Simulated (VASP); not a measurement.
ZrN: energy against strain

ZrN (rock salt, Fm-3m, 12.133 Å³/atom and stress up to 0.03 GPa in the relaxed cell, cube axes along x, y and z) under an equal strain ε along x and y, with z held. PBE in VASP (plane waves, PAW), 600 eV, 16×16×16 Γ-centred mesh, Methfessel-Paxton smearing 0.10 eV; ions are relaxed, or left where forces stay under 0.02 eV/Å, within the symmetry of each cell.

Here s stands for strain and y for E less E0.

```csv
strain (%),E less E0 (meV/atom)
-3.00,?
-1.50,11.95
-1.00,5.31
-0.50,1.38
0.00,0.00
0.50,1.01
1.00,4.30
1.50,9.73
```

**Question.** Fit y against s with a parabola, and predict the withheld value at s = -3.00.

**Answer.** Least squares gives y = -0.009 - 0.6464·s + 4.8205·s². Residuals (row less fit): 0.143, -0.148, -0.139, 0.009, 0.137, 0.135, -0.138; standard error 0.172 (degrees of freedom: 4). Twice the quadratic coefficient over the volume, 2 × 4.8205 meV × 10⁴ × 0.1602 / 12.133 Å³, is the elastic constants 2(C11 + C12) = about 1300 GPa. At the withheld row, y = -0.009 - 0.6464 × (-3.0) + 4.8205 × (-3.0)² = 45.315 meV/atom. The calculation gives 49.71 meV/atom, 4.395 meV/atom above the prediction (8.8 % of the range of y in the table). The row lies outside the fitted rows, so this is an extrapolation. From the scatter of the fitted rows alone, a prediction at this place has a standard error of 0.656 meV/atom, so the miss is 6.7 times that.

A polynomial of degree 3 through the 12 other runs of the series gives 49.50 there, so most of the miss is curvature that the fit leaves out. In a metal these values are sensitive to mesh and smearing; energies are taken to zero smearing, stresses follow the free energy. The runs aren't spin-polarised. For ZrN: the electron count is odd and the run is not spin-polarised, which forces a metal. Rows are the converged runs of the series near zero and its far end, less any whose ions stayed unrelaxed beside relaxed ones; series whose fitted rows scatter by over a few per cent of the range, as at a crossing or softening among them, aren't shown in this form. Most that stay on the fit to the last digits aren't either.
